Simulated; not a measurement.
The parent structure is PbTiO₃ (space group P4mm, No. 99; a = 3.860 Å, c = 4.260 Å).

One thing is altered: a hydrostatic pressure of 45 GPa.

Levels (PAW): PBEsol (420 eV, no spin-orbit coupling); r2SCAN (500 eV, scalar-relativistic without spin-orbit coupling); HSE06 (420 eV, spin-orbit coupling left out).

One geometry, relaxed with PBEsol, under each level:

| level | band gap | lowest conduction level above the VBM at special points | pressure |
|---|---|---|---|
| PBEsol | 1.18 eV | Z 1.18 eV; Γ 1.20 eV; X 1.23 eV; R 3.50 eV | 45.00 GPa |
| r2SCAN | 1.53 eV | Z 1.53 eV; Γ 1.55 eV; X 1.58 eV; R 3.79 eV | 50.04 GPa |
| HSE06 | … | … | – |

**Question.** Give the withheld HSE06 results.

**Answer.** 
- HSE06, band gap: 2.30 eV
- HSE06, lowest conduction level above the VBM at special points: Z 2.30 eV; Γ 2.32 eV; X 2.35 eV

Single points use the geometry relaxed with PBEsol. Their cutoffs differ, which shifts pressures a little. HSE06 was sampled on its mesh, a few special points and the semilocal edge points, so its gap is an upper bound. Spin-orbit coupling, missing from the scalar runs, can matter with Pb. Load acts through the strain it causes; cell and atoms are relaxed under it. Whether these cells are dynamically stable was not tested. No other phases were tried under pressure. The final runs are not spin-polarised.
